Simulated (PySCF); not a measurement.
PySCF 2.14.0, CCSD(T) (frozen core)/def2-svp: Ga2(mu-H)2(H)4 ([GaH3].[GaH3]), 8 atoms. The geometry is a generated start, not checked to be a minimum at this level.

| Item | Result |
|---|---|
| basis | def2-svp |
| two-electron scheme | exact four-centre integrals |
| frozen core | true |
| mol.max_memory | 7000 MB |
| mf.init_guess | minao (default) |
| mf.DIIS | CDIIS (default) |
| mf.diis_space | 8 (default) |
| mf.conv_tol | 1e-09 (default) |
| basis functions (reference run) | 94 |

```xyz
8

Ga     1.3236    -0.0346    -0.0019
Ga    -1.3189     0.0316     0.0063
H     -0.0139     1.2587     0.0137
H      2.0806     0.0041     1.3507
H      2.0255    -0.0018    -1.3843
H      0.0027    -1.2571     0.0216
H     -2.0669     0.0040     1.3636
H     -2.0326    -0.0049    -1.3695
```
Charge 0, spin multiplicity 1.

Differences are taken against the run with all virtual orbitals; no run here is proven converged. Single runs; times are not shown.

Settings tried, all else as in the reference:
- FNO threshold = 3e-05
- FNO threshold = 0.003
- FNO threshold = 0.001
- FNO threshold = 0.0003
- FNO threshold = 1e-05
- FNO threshold = 0.0001

Question: Sort the settings: which keep to the reference within 0.10 meV/atom in energy, and which don't?

Answer: Within it: FNO threshold = 1e-05. Outside: FNO threshold = 3e-05; FNO threshold = 0.0001; FNO threshold = 0.001; FNO threshold = 0.0003; FNO threshold = 0.003.

```tsv
setting	frozen orbitals (core included)	energy against the reference
the reference	—	—
FNO threshold = 1e-05	28	under 0.001 meV/atom
FNO threshold = 3e-05	34	−0.21 meV/atom
FNO threshold = 0.0001	42	−0.37 meV/atom
FNO threshold = 0.001	64	+1.2 meV/atom
FNO threshold = 0.0003	49	−1.6 meV/atom
FNO threshold = 0.003	72	+42 meV/atom
```

Total energies are compared; such shifts often cancel in part in energy differences. The FNO energies hold the MP2 energy of the dropped orbitals. Also tried and not ranked: FNO threshold = 1e-06 (same energy as a listed run). The tolerance is a choice made for this comparison.
